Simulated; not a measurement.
The parent structure is SiC in the wurtzite structure (space group P6_3mc, No. 186).

```xyz
4
Lattice="3.0759 0.0000 0.0000 -1.5380 2.6638 0.0000 0.0000 0.0000 5.0477" Properties=species:S:1:pos:R:3 pbc="T T T"
Si     1.5380     0.8879     0.0026
Si     0.0000     1.7759     2.5264
C      1.5380     0.8879     3.1532
C      0.0000     1.7759     0.6294
```

Cartesian axes are those of the cell as printed.

Computed with PBEsol (plane waves to 420 eV, PAW, no spin-orbit coupling).

Strains are applied to the cell and any free atomic positions relax; under biaxial strain the out-of-plane vector relaxes too.

One change was made to it. Results:

The electron mass goes from 0.26 mₑ along c, 0.43 mₑ across (at K) to 0.26 mₑ out of plane, 0.41 mₑ in plane (at K); the valence-band top at Γ (three highest levels, from the VBM) becomes 0.00, 0.00, -0.49 eV (base: 0.00, 0.00, -0.11 eV); the band gap shrinks by 0.366 eV (2.12 eV → 1.76 eV); the smallest direct gap rises by 0.33 eV, from 3.86 eV to 4.19 eV.

Question: What was done to the base?
A) isotropic strain +1.12 %
B) biaxial strain −2.58 %, plane normal [001], relaxed out of plane
C) biaxial strain −4.09 %, plane normal [001], relaxed out of plane
D) tensor shear ε_yz = +3.48 %

Answer: B, biaxial strain −2.58 %, plane normal [001], relaxed out of plane. For comparison, the band gap in the other runs: biaxial strain −4.09 %, plane normal [001], relaxed out of plane gives 1.50 eV; tensor shear ε_yz = +3.48 % gives 1.93 eV; isotropic strain +1.12 % gives 2.18 eV.

Effective masses come from finite differences of ±0.01 Å⁻¹. No phonon test of stability was made.

The program is an electronic-structure code.
